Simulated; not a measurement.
# VO2, pressure series

Consider VO₂ in the rutile structure (space group P4_2/mnm, No. 136; a = 4.537 Å, c = 2.803 Å; ferromagnetic).

Cell and atoms are relaxed at each pressure.

The values are results of PBEsol (PAW; 420 eV plane waves; without spin-orbit coupling), earlier PAW set, not measurements.

| P (GPa) | V (Å³/atom) |
|---|---|
| -2.00 | 9.697 |
| -1.00 | 9.657 |
| 0.90 | 9.583 |
| 2.10 | 9.538 |
| 4.50 | 9.452 |
| 9.00 | 9.301 |
| 15.00 | 9.117 |
| 22.50 | 8.911 |
| 30.00 | 8.727 |

A third-order Birch–Murnaghan fit to these points gives V₀ = 9.62 Å³/atom, B₀ = 249 GPa and B₀′ = 4.4. At pressure 30 GPa the volume is 90.7 % of V₀.

The magnetic state is the one reached from the starting moments; the real material's order can differ, and small cells can't hold many antiferromagnetic ones. Load acts through the strain it causes; cell and atoms are relaxed under it. Stability against distortions was not tested. Competing high-pressure phases were not computed. No Hubbard U is applied, and correlation can decide whether such a compound is a metal. The base started in Pnnm and relaxed to P4_2/mnm at this level.
